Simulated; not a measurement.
Ba on the Hf site (Ba_Hf) in monoclinic HfO2: one set of geometries, relaxed with PBE, evaluated (PAW, plane waves to 420 eV, 500 eV under r2SCAN) with PBE, r2SCAN.

Details: 96-site cell; 2×2×2 shifted k-points; start: the Hf site; charged states image-corrected; no spin–orbit coupling; not converged in cell size; flagged in the runs: a host whose relaxation on this sampling wasn't shown to rest, a strain field that reaches the edge of the cell.

```
quantity                                                              PBE       r2SCAN
----------------------------------------------------  -------------------  -----------
host gap (eV)                                                        4.04            ?
ε(+1/0) above the VBM (eV)                                      not bound  not settled
ε(0/−1) above the VBM (eV)                                           0.56            ?
ε(−1/−2) above the VBM (eV)                                          0.67            ?
carrier at charge +1                                  hole in a host band  not settled
neutral formation energy against bcc Ba, hcp Hf (eV)                 8.38            ?
largest moment on one atom at charge −1 (μB)                         0.44            ?
```

Question: Given the lower rungs, what does r2SCAN give?

Answer: 
- host gap (eV), r2SCAN: 4.54
- ε(0/−1) above the VBM (eV), r2SCAN: 0.77
- ε(−1/−2) above the VBM (eV), r2SCAN: 0.94
- neutral formation energy against bcc Ba, hcp Hf (eV), r2SCAN: 8.59
- largest moment on one atom at charge −1 (μB), r2SCAN: 0.49

"Not bound" means that the carrier spreads over host band states in this cell; a shallow level, bound over tens of ångströms, can't be resolved here.

The program is an electronic-structure code.
